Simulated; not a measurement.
The parent structure is CdSe in the wurtzite structure (space group P6_3mc, No. 186).

```
CELL_PARAMETERS angstrom
      4.38279     0.00000     0.00000
     -2.19140     3.79561     0.00000
      0.00000     0.00000     7.15437
ATOMIC_POSITIONS crystal
  Cd 0.33333 0.66667 0.00013
  Cd 0.66667 0.33333 0.50013
  Se 0.33333 0.66667 0.37587
  Se 0.66667 0.33333 0.87587
```

Cartesian axes are those of the cell as printed.

All numbers come from Kohn–Sham DFT with the PBE functional, run with PAW and 420 eV plane waves, no spin-orbit coupling.

Base values:

The shortest interatomic distance is 2.682 Å.

It is then changed as follows: tensor shear ε_xz = +2.00 % (engineering shear γ = 0.0400), atoms relaxed at fixed cell.

Task: What happens to the largest internal atomic displacement, energy relative to the base, shortest interatomic distance and stress?

Result: The largest internal atomic displacement amounts to 0.015 Å; the energy rises by 1.9 meV/atom; the shortest interatomic distance shrinks by 0.005 Å to 2.677 Å; the stress (xx, yy, zz, yz, xz, xy; compression positive) is (-0.03, 0.01, 0.01, 0.00, -0.51, 0.00) GPa.

The cells carry an imposed strain or load. Whether these cells are dynamically stable was not tested.
